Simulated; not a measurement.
**HfN: response to strain**

The reference is HfN in the rock salt structure (space group Fm-3m, No. 225; relaxed with 0.1 eV smearing).

```
CELL_PARAMETERS angstrom
      0.00000     2.27408     2.27408
      2.27408     0.00000     2.27408
      2.27408     2.27408     0.00000
ATOMIC_POSITIONS crystal
  N  0.00000 0.00000 0.00000
  Hf 0.50000 0.50000 0.50000
```

Cartesian axes are those of the cell as printed.

Strains are applied to the cell and any free atomic positions relax.

The values are results of plane-wave PAW DFT at the PBE level (unnamed code 420 eV), scalar-relativistic without spin-orbit coupling, not measurements.

Candidates:
(a) isotropic strain −3.79 %
(b) uniaxial strain ε_zz = +3.38 %
(c) isotropic strain +2.68 %

Notes on the quantities. energy relative to the base: free energy F.

Task: Order them by energy relative to the base, lowest first.

Result: (b) uniaxial strain ε_zz = +3.38 % (+21 meV/atom), (c) isotropic strain +2.68 % (+57 meV/atom), (a) isotropic strain −3.79 % (+142 meV/atom)

Whether these cells are dynamically stable was not tested. All final runs are without spin polarisation. An odd electron count without spin: HfN.
